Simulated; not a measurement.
Checking a run of the unnamed code on a (001) slab of ZnCu2SnSe4 (cut from a parent of space group no. 82; 16 atoms in the cell). The aim is a self-consistent single point with DFT, PBE, plane waves, PAW files.

Cell that was meant: a = 5.6847 Å, b = 5.6847 Å, c = 21.9876 Å, α = 90.00°, β = 90.00°, γ = 90.00°.

Part of the input:

Unnamed-code input:
```yaml
    - { symbol: Se, position_ang: [4.208214, 1.515030, 11.739905] }
kpoints:
  mp_grid:
    grid: [1, 1, 1]
hamiltonian:
  xc: pbe
  pseudopotentials:
```

The program printed (abridged):

```
   [... lines left out ...]
Bands: 154, of which v1, the nominal top of the filled ones, is band 128 counted from 1 (127 counted from 0)
Symmetry: 2 space group operations
Space group: P2 (ITA 3), of the structure as read, at distance tolerance 8.9e-5 Å
k-points: 1
Initial density: superposition of atomic densities (neutral atoms: chi_scale 0, normalization atom)
Initial wavefunctions: pseudopotential atomic-orbital guess
Eigensolver: davidson
Functional: x = pbe(κ = 0.804, μ = 0.2195149727645171), c = pbe(β = 0.06672455060314922)
SCF iter   1: F=—  HF=-88946.827062 eV  |F-HF|=—  |Δ(HF+E_count)|=         —  Δρ=1.03e-1  dr2=8.09e1  ethr=3.10e-3  ⟨swp⟩=8.0  Hψ=654  notcnv=0  defer=3
all-band conjugate gradients solve this SCF's bands
preconditioner: auto → LDOS
SCF iter   2: F=—  HF=-88941.629743 eV  |F-HF|=—  |Δ(HF+E_count)|=    5.20e0  S|Δr|=    0.00e0  Δρ=5.66e-2  dr2=3.42e1  ethr=3.10e-3  ⟨swp⟩=3.0  Hψ=324  notcnv=0  defer=16
   [... lines left out ...]
SCF iter  20: F=—  HF=-88939.593475 eV  |F-HF|=—  |Δ(HF+E_count)|=   3.82e-6  S|Δr|=    0.00e0  Δρ=1.41e-5  dr2=1.04e-6  ethr=8.67e-10  ⟨swp⟩=2.0  Hψ=192  notcnv=0  defer=17
SCF iter  21: F=—  HF=-88939.593476 eV  |F-HF|=—  |Δ(HF+E_count)|=   2.61e-7  S|Δr|=    0.00e0  Δρ=5.07e-6  dr2=1.63e-7  ethr=4.07e-10  ⟨swp⟩=2.0  Hψ=191  notcnv=0  defer=17
SCF iter  22: F=-88939.593476 eV  HF=-88939.593476 eV  |F-HF|=8.07e-8  |Δ(HF+E_count)|=   2.10e-7  S|Δr|=    0.00e0  Δρ=3.97e-6  dr2=9.88e-8  ethr=3.91e-11  ⟨swp⟩=13.0  Hψ=678  notcnv=0
SCF 1 converged in 22 iterations: F = -88939.593476 eV  dr2 = 9.88e-8
Stability not checked (fill_not_monotonic)
Free energy (F): -88939.593476 eV
Internal energy: -88939.542376 eV  (E = F + TS)
E sigma→0 (E₀):  -88939.576443 eV
Entropy (-TS):   -0.051100 eV (-3.194 meV/atom)
Fermi energy:    2.170255 eV
--- Forces (eV/Å), atoms counted from 1 ---
  atom   1  Zn     0.00000000     0.00000000    -0.50458523
  atom   2  Zn     0.00000000     0.00000000    -0.03835541
  atom   3  Cu     0.00000000     0.00000000    -0.11489538
   [... lines left out ...]
  atom  16  Se    -0.14896460     0.20615942     0.15956780
--- Stress (GPa, compression-positive) ---
        2.190478       0.231399       0.000000
        0.231399       2.248039       0.000000
        0.000000       0.000000      -1.373784
  P = ⅓ Tr σ = 1.0216 GPa (10.216 kbar)
  The stress holds the Pulay correction. Without it, at fixed plane waves, as pw.x and ABINIT print it: P = 0.9983 GPa
```

Is this run sound? If not, what is wrong?

The run is not sound. The fault is a single k-point for a small metallic cell. One k-point cannot sample the Fermi surface of a small cell. To fix it, use a converged k-point mesh. The run converged in 22 iterations without an error; against the sound input the free energy goes up by 136 meV/atom and the largest force goes from 1.121 to 0.888 eV/Å.

An input that runs soundly differs in these lines (not the only fix; some lines may just follow from the change or write a value another way):
```diff
-    grid: [1, 1, 1]
+    grid: [4, 4, 1]
```

With that input, the run converged in 20 iterations: free energy E − TS (on the zero of these files) -88941.7754 eV; Fermi level (on the code's own zero) 1.95 eV; pressure averaged over the cell with its vacuum 0.21 GPa; largest force (vector length) 1.121 eV/Å (DFT, PBE, plane waves, PAW files).

On the sound input: the starting cell comes from a database of computed structures (which also holds hypothetical and non-ambient phases and stackings), without a prior relaxation at this level. The slab is cut from that crystal, and its faces are unrelaxed. Its lattice was rescaled in the plane by a random factor within 2.5 % of one. Spin polarisation is off. The two faces of this cut differ, and no dipole correction was used. Forces in this geometry exceed 1 eV/Å.
